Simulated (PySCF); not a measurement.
PySCF 2.14.0, BP86/def2-svpd, df: In(H)2(Me)(SH2) (S.[CH3][InH2]), 10 atoms. The geometry is a generated start, not checked to be a minimum at this level.

```yaml
task: energy
method: bp86
basis: def2-svpd
two_electron_scheme: density fitting
mol.max_memory: 3000 MB
mf.max_cycle: 100
mf.conv_tol: 1e-09 (default)
mf.grids.level: 3 (default)
effective_core_potentials: those of the basis set, past Kr
basis_functions: 135
grid_points: 123528
```

```xyz
10

In    -0.8050    -0.7637    -0.2627
H     -0.4828    -2.3938     0.1582
H     -2.4401    -0.3073    -0.0642
C      0.5978     0.4285    -1.4832
H      0.2671     1.4661    -1.5560
H      0.6122     0.0127    -2.4903
H      1.6190     0.4072    -1.0993
S     -0.2772     0.0207     2.3493
H      1.0390    -0.1914     2.3432
H     -0.1299     1.3210     2.1049
```

With the defaults (mf.DIIS = CDIIS, mf.diis = true, mf.damp = 0, mf.diis_start_cycle = 1, mf.init_guess = minao, mf.diis_space = 8) it converges in 15 Fock builds. One run each on 2 threads, 1 BLAS thread, with these changes:
- mf.DIIS = ADIIS
- mf.DIIS = EDIIS
- mf.damp = 0.3, mf.diis_start_cycle = 4
- mf.init_guess = huckel
- mf.init_guess = mod_huckel
- mf.init_guess = 1e
- mf.diis_space = 5
- mf.diis_space = 12
- mf.diis = false

Problem. Which runs fail or end elsewhere than the default run?

Solution. No convergence: mf.DIIS = EDIIS; mf.diis = false (the run ends without SCF convergence in 100 cycles). The rest reach the solution of the defaults.

| setting | Fock builds | end |
|---|---|---|
| mf.init_guess = huckel | 14 | same solution |
| mf.init_guess = mod_huckel | 14 | same solution |
| the defaults | 15 | same solution |
| mf.diis_space = 12 | 15 | same solution |
| mf.diis_space = 5 | 16 | same solution |
| mf.DIIS = ADIIS | 19 | same solution |
| mf.damp = 0.3, mf.diis_start_cycle = 4 | 21 | same solution |
| mf.init_guess = 1e | 25 | same solution |
| mf.DIIS = EDIIS | 101 | no convergence |
| mf.diis = false | 101 | no convergence |
